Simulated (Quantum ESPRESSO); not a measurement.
# Worked example: self-consistent single point of RbZn4As3 (P4/mmm, 8 atoms in the cell) in Quantum ESPRESSO

Computed with PBEsol, GBRV 1.5 ultrasoft (PBESOL) pseudopotentials (plane waves; Quantum ESPRESSO).

Input:

```fortran
&control
 calculation = 'scf'
 prefix = 'run'
 outdir = './tmp'
 pseudo_dir = './'
 tprnfor = .true.
 tstress = .true.
/
&system
 ibrav = 0
 nat = 8
 ntyp = 3
 ecutwfc = 50
 ecutrho = 250
 occupations = 'smearing'
 smearing = 'gauss'
 degauss = 0.019992
/
&electrons
 conv_thr = 1.0e-11
/
ATOMIC_SPECIES
Rb    85.4678  rb_pbesol_v1.uspp.F.UPF
Zn    65.3800  zn_pbesol_v1.uspp.F.UPF
As    74.9216  as_pbesol_v1.uspp.F.UPF
CELL_PARAMETERS bohr
   7.9159115580     0.0000000000     0.0000000000
   0.0000000000     7.9159115580     0.0000000000
   0.0000000000     0.0000000000    19.6503000994
ATOMIC_POSITIONS angstrom
Rb    0.0000000000    0.0000000000    5.1992455000
Zn    0.0000000000    2.0944600000    1.6546078879
Zn    2.0944600000    0.0000000000    1.6546078879
Zn    0.0000000000    2.0944600000    8.7438831121
Zn    2.0944600000    0.0000000000    8.7438831121
As    2.0944600000    2.0944600000    3.0397908740
As    2.0944600000    2.0944600000    7.3587001260
As    0.0000000000    0.0000000000    0.0000000000
K_POINTS automatic
4 4 2  1 1 1
```

Log, with long lists cut:

```
     Message from routine setup:
     using ibrav=0 with symmetry is DISCOURAGED, use correct ibrav instead
     G-vector sticks info
     --------------------
     sticks:   dense  smooth     PW     G-vecs:    dense   smooth      PW
     Sum        1237     997    285                82207    58725    8803

     bravais-lattice index     =            0
     lattice parameter (alat)  =       7.9159  a.u.
     unit-cell volume          =    1231.3203 (a.u.)^3
     number of atoms/cell      =            8
     number of atomic types    =            3
     number of electrons       =       104.00
     number of Kohn-Sham states=           62
     kinetic-energy cutoff     =      50.0000  Ry
     charge density cutoff     =     250.0000  Ry
     scf convergence threshold =      1.0E-11
     mixing beta               =       0.7000
     number of iterations used =            8  plain     mixing
     Exchange-correlation= SLA  PW   PSX  PSC
                           (   1   4  10   8   0   0   0)

     crystal axes: (cart. coord. in units of alat)
               a(1) = (   1.000000   0.000000   0.000000 )
               a(2) = (   0.000000   1.000000   0.000000 )
               a(3) = (   0.000000   0.000000   2.482380 )

     reciprocal axes: (cart. coord. in units 2 pi/alat)
               b(1) = (  1.000000  0.000000  0.000000 )
               b(2) = (  0.000000  1.000000  0.000000 )
               b(3) = (  0.000000  0.000000  0.402839 )

     ./rb_pbesol_v1.uspp.F.UPF
     Pseudo is Ultrasoft + core correction, Zval =  9.0
     Using radial grid of  881 points,  6 beta functions with:
     Q(r) pseudized with  8 coefficients,  rinner =    1.900   1.900   1.900
                                                       1.900   1.900

     ./zn_pbesol_v1.uspp.F.UPF
     Pseudo is Ultrasoft, Zval = 20.0
     Using radial grid of  943 points,  6 beta functions with:
   [... lines left out ...]
         2        Zn     tau(   2) = (   0.0000000   0.5000000   0.3949963  )
         3        Zn     tau(   3) = (   0.5000000   0.0000000   0.3949963  )
         4        Zn     tau(   4) = (   0.0000000   0.5000000   2.0873836  )
         5        Zn     tau(   5) = (   0.5000000   0.0000000   2.0873836  )
         6        As     tau(   6) = (   0.5000000   0.5000000   0.7256741  )
         7        As     tau(   7) = (   0.5000000   0.5000000   1.7567058  )
         8        As     tau(   8) = (   0.0000000   0.0000000   0.0000000  )

     number of k points=     3  Gaussian smearing, width (Ry)=  0.0200
                       cart. coord. in units 2pi/alat
        k(    1) = (   0.1250000   0.1250000   0.1007098), wk =   0.5000000
        k(    2) = (   0.1250000   0.3750000   0.1007098), wk =   1.0000000
        k(    3) = (   0.3750000   0.3750000   0.1007098), wk =   0.5000000

     Dense  grid:    82207 G-vectors     FFT dimensions: (  40,  40, 100)

     Smooth grid:    58725 G-vectors     FFT dimensions: (  36,  36,  90)

     Initial potential from superposition of free atoms

     starting charge     103.4930, renormalised to     104.0000

     negative rho (up, down):  6.953E-02 0.000E+00
     Self-consistent Calculation

     iteration #  1     ecut=    50.00 Ry     beta= 0.70
     Davidson diagonalization with overlap
     ethr =  1.00E-02,  avg # of iterations =  3.7

     negative rho (up, down):  6.940E-02 0.000E+00

     total energy              =   -2015.49348652 Ry
     estimated scf accuracy    <       3.88254645 Ry

     iteration #  2     ecut=    50.00 Ry     beta= 0.70
     Davidson diagonalization with overlap
     ethr =  3.73E-03,  avg # of iterations =  6.0

     negative rho (up, down):  6.785E-02 0.000E+00

     total energy              =   -2012.98833558 Ry
     estimated scf accuracy    <      38.82667501 Ry

     iteration #  3     ecut=    50.00 Ry     beta= 0.70
     Davidson diagonalization with overlap
     ethr =  3.73E-03,  avg # of iterations =  5.3

     negative rho (up, down):  6.858E-02 0.000E+00

     total energy              =   -2018.04631985 Ry
     estimated scf accuracy    <       1.30740596 Ry

   [... 8 blocks of this kind left out ...]

     iteration # 12     ecut=    50.00 Ry     beta= 0.70
     Davidson diagonalization with overlap
     ethr =  8.66E-12,  avg # of iterations =  2.3

     negative rho (up, down):  6.958E-02 0.000E+00

     total energy              =   -2018.20281305 Ry
     estimated scf accuracy    <          2.2E-10 Ry

     iteration # 13     ecut=    50.00 Ry     beta= 0.70
     Davidson diagonalization with overlap
     ethr =  2.15E-13,  avg # of iterations =  6.7

     negative rho (up, down):  6.958E-02 0.000E+00
     End of self-consistent calculation

          k = 0.1250 0.1250 0.1007 (  7351 PWs)   bands (ev):

  -118.2215-118.2215-118.2211-118.2211 -72.5649 -72.5649 -72.5642 -72.5641
   -72.5419 -72.5415 -72.5414 -72.5409 -72.5273 -72.5273 -72.5265 -72.5265
   -19.5966  -4.4467  -3.9878  -3.7243  -3.6459  -3.3183  -2.9753  -0.0471
     0.0969   0.1679   0.1966   0.2024   0.2628   0.3045   0.3537   0.3627
     0.4044   0.5160   0.5456   0.5823   0.6172   0.6733   0.6758   0.7000
     0.7089   0.8113   0.8327   2.7441   4.1565   4.1735   5.0119   5.3498
     5.6385   6.8729   6.9841   7.3568   8.9955   9.7455   9.9582  10.0297
    10.4854  10.9568  11.2246  11.7517  12.3061  12.9007

          k = 0.1250 0.3750 0.1007 (  7342 PWs)   bands (ev):

  -118.2214-118.2214-118.2212-118.2212 -72.5653 -72.5653 -72.5636 -72.5635
   -72.5418 -72.5416 -72.5413 -72.5410 -72.5279 -72.5279 -72.5261 -72.5261
   -19.5849  -4.0671  -3.8865  -3.7270  -3.6253  -3.1264  -3.0126   0.1384
     0.1798   0.2490   0.3063   0.3289   0.3529   0.4144   0.4159   0.4284
     0.4540   0.4699   0.4718   0.5341   0.5672   0.5737   0.5795   0.5918
     0.6806   0.6928   0.8168   2.1411   2.4362   3.6306   4.4409   5.3114
     6.0639   6.3155   6.4572   6.5798   9.4258   9.4903  10.2601  10.4869
    11.1589  11.6146  11.8685  12.1189  12.7111  13.1203

          k = 0.3750 0.3750 0.1007 (  7379 PWs)   bands (ev):

  -118.2213-118.2213-118.2213-118.2212 -72.5667 -72.5666 -72.5624 -72.5623
   -72.5417 -72.5416 -72.5412 -72.5411 -72.5293 -72.5292 -72.5249 -72.5248
   -19.5736  -3.9009  -3.8375  -3.7040  -3.4903  -2.9167  -2.9002   0.0364
     0.1501   0.1864   0.2635   0.2664   0.3492   0.3781   0.4041   0.4292
     0.4658   0.4992   0.5752   0.5944   0.6122   0.6124   0.6502   0.6519
     0.7200   0.7654   0.8207   2.6244   2.7895   2.8712   3.6829   4.4436
     5.1445   5.1811   5.3107   5.9231   9.0412   9.1457   9.1525  10.3399
    11.6254  12.0100  12.0405  12.4960  14.0090  14.2223

     the Fermi energy is     8.1694 ev

!    total energy              =   -2018.20281305 Ry
     estimated scf accuracy    <          5.7E-12 Ry
   [... lines left out ...]
     hartree contribution      =    1175.62043997 Ry
     xc contribution           =    -273.74993207 Ry
     ewald contribution        =    -617.47208951 Ry

     convergence has been achieved in  13 iterations

     negative rho (up, down):  6.958E-02 0.000E+00

     Forces acting on atoms (cartesian axes, Ry/au):

     atom    1 type  1   force =     0.00000000    0.00000000    0.00000000
     atom    2 type  2   force =     0.00000000    0.00000000   -0.00217349
     atom    3 type  2   force =     0.00000000    0.00000000   -0.00217349
     atom    4 type  2   force =     0.00000000    0.00000000    0.00217349
     atom    5 type  2   force =     0.00000000    0.00000000    0.00217349
     atom    6 type  3   force =     0.00000000    0.00000000   -0.00331312
     atom    7 type  3   force =     0.00000000    0.00000000    0.00331312
     atom    8 type  3   force =     0.00000000    0.00000000    0.00000000

     Total force =     0.006391     Total SCF correction =     0.000036

     negative rho (up, down):  6.958E-02 0.000E+00
          total   stress  (Ry/bohr**3)                   (kbar)     P=      -24.37
  -0.00019443   0.00000000   0.00000000          -28.60        0.00        0.00
   0.00000000  -0.00019443   0.00000000            0.00      -28.60        0.00
   0.00000000   0.00000000  -0.00010818            0.00        0.00      -15.91

   JOB DONE.
```

The run converged in 13 iterations.

The starting cell comes from a database of published, mostly measured structures (it also holds non-ambient and calculated ones), without a prior relaxation at this level. Its lattice was rescaled by a random factor within 2.5 % of one.

Cost on one core of a shared machine: roughly 50 s.
